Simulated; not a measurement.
A structure of ZrSe2 on GaSe (ZrSe2 octahedral (1T); layers strained to one cell) off equilibrium:

```xyz
7
Lattice="3.7709 0.0000 0.0000 -1.8855 3.2657 0.0000 0.0000 0.0000 29.0600" Properties=species:S:1:pos:R:3 pbc="T T T"
Se     1.8855     1.0886     9.0000
Ga     0.0000     2.1771    10.1700
Ga     0.0000     2.1771    12.6300
Se     1.8855     1.0886    13.8000
Se     0.0000     0.0000    16.9000
Zr     0.0000     2.1771    18.4800
Se     1.8855     1.0886    20.0600
```

Computed with PBE+D3(BJ) (plane waves to 420 eV, PAW). No spin–orbit coupling. Its k-point mesh 9×9×1, Fermi–Dirac width 0.01 eV. A dipole correction is on.

Question: What forces act on the atoms (eV/Å, in the order given)?

Answer: 
```
atom     Fx     Fy      Fz
----  -----  -----  ------
Se1   0.000  0.000  -0.080
Ga2   0.000  0.000   0.176
Ga3   0.000  0.000  -0.130
Se4   0.000  0.000   0.092
Se5   0.000  0.000  -0.084
Zr6   0.000  0.000  -0.038
Se7   0.000  0.000   0.065
```
